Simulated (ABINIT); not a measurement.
Checking a run of ABINIT on K₂TlCuBr₆ (Fm-3m, 10 atoms in the cell). The aim is a self-consistent single point with DFT, PBEsol, plane waves, PAW (JTH v2.0 PBE PAW, files made for PBE).

Cell that was meant: a = 7.7222 Å, b = 7.7222 Å, c = 7.7222 Å, α = 60.00°, β = 60.00°, γ = 60.00°.

Part of the input:

```
nshiftk 1
shiftk 0 0 0
nstep 80
toldfe 0.001
prtwf 0
prtden 0
enunit 1
```

The program printed (abridged):

```
 Symmetries : space group Fm -3 m (#225); Bravais cF (face-center cubic)

 -outvars: echo values of preprocessed input variables --------
   [... lines left out ...]

 Coarse grid specifications (used for wave-functions):

 getcut: wavevector=  0.0000  0.0000  0.0000  ngfft=  72  72  72
         ecut(hartree)=     30.000   => boxcut(ratio)=   2.00110

 Fine grid specifications (used for densities):

 getcut: wavevector=  0.0000  0.0000  0.0000  ngfft= 108 108 108
         ecut(hartree)=     60.000   => boxcut(ratio)=   2.12249

   2.44046535E+04                                ecore*ucvol(ha*bohr**3)

_setup2: Arith. and geom. avg. npw (full set) are   17235.741   17235.700
--- !BeginCycle
solver: {iscf: 17, nstep: 80, nline: 4, wfoptalg: 10, }
tolerances: {toldfe: 1.00E-03, }
...

     iter   Etot(hartree)      deltaE(h)  residm     nres2
 ETOT  1  -384.14277308809    -3.841E+02 1.440E+00 1.396E+02
 ETOT  2  -388.41833729222    -4.276E+00 8.214E-02 2.390E+02
 ETOT  3  -388.02485321124     3.935E-01 2.590E-01 4.516E+01
 ETOT  4  -388.01982177770     5.031E-03 1.311E-02 3.322E+01
 ETOT  5  -387.99493288891     2.489E-02 5.857E-03 9.096E+00
 ETOT  6  -387.98925535923     5.678E-03 3.911E-03 1.576E+00
 ETOT  7  -387.98817124703     1.084E-03 2.079E-03 4.558E-01
 ETOT  8  -387.98836229192    -1.910E-04 4.066E-03 5.335E-01
 ETOT  9  -387.98781903469     5.433E-04 3.007E-03 4.263E-02
 At SCF step    9, etot is converged :
  for the second time, diff in etot=  5.433E-04 < toldfe=  1.000E-03

 Cartesian components of stress tensor (hartree/bohr^3)
  sigma(1 1)=  1.73967322E-04  sigma(3 2)=  0.00000000E+00
  sigma(2 2)=  1.73967322E-04  sigma(3 1)=  0.00000000E+00
  sigma(3 3)=  1.73967322E-04  sigma(2 1)=  0.00000000E+00

 ----iterations are completed or convergence reached----

 reduced coordinates (array xred) for   10 atoms
       0.750000000000      0.750000000000      0.750000000000
       0.250000000000      0.250000000000      0.250000000000
       0.000000000000      0.000000000000      0.000000000000
       0.500000000000      0.500000000000      0.500000000000
       0.737269999995      0.262730000005      0.262730000005
   [... lines left out ...]
 Fermi (or HOMO) energy (eV) =  -0.22811   Average Vxc (eV)=  -8.18171
   [... lines left out ...]
total_energy        : -3.87993082671003E+02
total_energy_eV     : -1.05578287075854E+04
...

-Cartesian components of stress tensor (GPa)         [Pressure= -5.1183E+00 GPa]
- sigma(1 1)=  5.11829445E+00  sigma(3 2)=  0.00000000E+00
- sigma(2 2)=  5.11829445E+00  sigma(3 1)=  0.00000000E+00
- sigma(3 3)=  5.11829445E+00  sigma(2 1)=  0.00000000E+00

 Calculation completed.
```

Question: Is anything amiss in this input, and did it matter?

Answer: The run is not sound. The fault is a convergence threshold that is too loose. A loop that stops early leaves an energy error of second order in the density error, but errors of first order in forces and stress. To fix it, tighten the threshold. The run converged in 9 iterations without an error; against the sound input the free energy on the last ETOT line hardly moves (within 1 meV/atom; the total_energy printed at the end still differs from that line, another sign that the density isn't converged), the pressure goes from -1.61 to -5.12 GPa and the largest force hardly changes (0.232 to 0.238 eV/Å).

The sound input it was made from differs as follows (other fixes are possible):
```diff
-toldfe 0.001
+tolvrs 1.0e-12
```

With that input, the run converged in 26 iterations: free energy E − TS -10557.69 eV; Fermi level (on the code's own zero) -0.20 eV; pressure -1.61 GPa; largest force (vector length) 0.232 eV/Å (DFT, PBEsol, plane waves, PAW (JTH v2.0 PBE PAW, files made for PBE)).

On the sound input: the starting cell comes from a database of computed structures (which also holds hypothetical and non-ambient phases and stackings), without a prior relaxation at this level. Spin polarisation is off, so a magnetic state, if there is one, cannot be reached. The potentials were made for another functional than the one used. The run gives no clean gap (levels at the Fermi energy touch, overlap or are partly filled at this smearing), which alone does not show that the compound is a metal.
